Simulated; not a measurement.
Starting structure for the (101) surface of beta Mo2N in its 1x1 cell (cut with top plane Mo, bottom plane Mo), outermost plane spacing 0.86 Å in the ideal cut (one of several cuts of this face), with 2 Mo a cell over the bulk's ratio.

```yaml
crystal:
  lattice:
    - [4.25346, 0.00000, 0.00000]
    - [2.12673, 4.54317, 0.00000]
    - [0.00000, 0.00000, 28.50000]
  atoms:
    - { symbol: Mo, position: [0.71077, 0.57846, 0.28710] }
    - { symbol: Mo, position: [0.03228, 0.93544, 0.31725] }
    - { symbol: Mo, position: [0.33706, 0.32588, 0.35022] }
    - { symbol: N, position: [0.82870, 0.34260, 0.35163] }
    - { symbol: N, position: [0.13348, 0.73303, 0.38460] }
    - { symbol: Mo, position: [0.62512, 0.74976, 0.38602] }
    - { symbol: Mo, position: [0.92990, 0.14019, 0.41899] }
    - { symbol: Mo, position: [0.25141, 0.49718, 0.44913] }
    - { symbol: Mo, position: [0.55619, 0.88761, 0.48210] }
    - { symbol: N, position: [0.04783, 0.90434, 0.48351] }
    - { symbol: N, position: [0.35262, 0.29477, 0.51649] }
    - { symbol: Mo, position: [0.84425, 0.31149, 0.51790] }
    - { symbol: Mo, position: [0.14904, 0.70193, 0.55087] }
    - { symbol: Mo, position: [0.47054, 0.05891, 0.58101] }
    - { symbol: Mo, position: [0.77533, 0.44934, 0.61398] }
    - { symbol: N, position: [0.26697, 0.46607, 0.61540] }
    - { symbol: N, position: [0.57175, 0.85650, 0.64837] }
    - { symbol: Mo, position: [0.06339, 0.87323, 0.64978] }
    - { symbol: Mo, position: [0.36817, 0.26366, 0.68275] }
    - { symbol: Mo, position: [0.68968, 0.62065, 0.71290] }
```

Level of theory: PBE (plane waves to 420 eV, PAW).

Set-up: 20 atoms, Mo14N6, 12.1 Å thick at the start; mesh 10x8x1; 0.1 eV smearing; dipole correction on; all atoms relaxed; held to the part of the start's symmetry that mesh and held atoms allow; no spin, no spin-orbit, no U.

Which atoms move most when this structure relaxes, how far, and what energy is gained?

the energy falls by 1.51 eV. Moves over a fifth of the largest (Å, atoms counted from 1):

```csv
atom,Δx,Δy,Δz
Mo1,0.00,0.88,0.10
Mo20,0.00,-0.88,-0.10
N4,0.00,0.38,-0.62
N17,0.00,-0.38,0.62
Mo2,0.00,0.21,0.24
Mo19,0.00,-0.21,-0.24
```

Path of the relaxation:

```csv
step,E − E_final (eV),largest force component (eV/Å)
1,1.512,2.349
3,0.760,0.416
5,0.361,0.798
7,0.238,0.385
8,0.152,0.312
10,0.029,0.279
12,0.001,0.039
16,0.000,0.016
```
